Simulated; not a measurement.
SnC under load (space group I-4m2), PBE with spin-orbit coupling, rigid bands. Condition of this run: biaxial stress in (001) of -5 GPa (compression positive) (the target of the relaxation). Band gap 0.48 eV, N_c = 4.83e17 cm⁻³ and N_v = 5.10e18 cm⁻³ at 300 K, conductivity masses along z (a = (0.00, 2.58, 2.46) Å; b = (2.58, 0.00, 2.46) Å; c = (2.58, 2.58, 0.00) Å) of 0.0638 mₑ (electrons) and 0.156 mₑ (holes). Take k_BT = 0.02585 eV.

### Question
What thermal injection velocity √(2k_BT/πm) limits a ballistic channel along the direction named?

### Answer
2.13e7 cm/s for electrons and 1.36e7 cm/s for holes, a ratio of √(m_h/m_e) = 1.56, for dilute carriers.

### Question
What built-in voltage has an abrupt junction with N_A = 1e16 and N_D = 1e17 cm⁻³, all dopants ionised?

### Answer
V_bi = E_g/e − (k_BT/e) ln(N_c N_v/(N_A N_D)) = 0.48 − 0.02585 × 7.81 = 0.28 V, for the computed gap.

### Question
Find the intrinsic carrier density and the intrinsic Fermi level.

### Answer
n_i = √(N_c N_v) exp(−E_g/2k_BT) = 1.57e18 × exp(−9.28) = 1.5e14 cm⁻³. The level lies (k_BT/2) ln(N_v/N_c) = 30 meV from mid-gap (positive towards the conduction band). Each 0.1 eV added to the gap lowers n_i by a factor of 6.9.

Rigid bands with the computed gap; masses take one relaxation time for all states. Geometry: cell and atoms relaxed with PBEsol.

Computed structure with no diffraction record at hand here (it may be known, metastable or hypothetical): SnC under load (space group I-4m2).
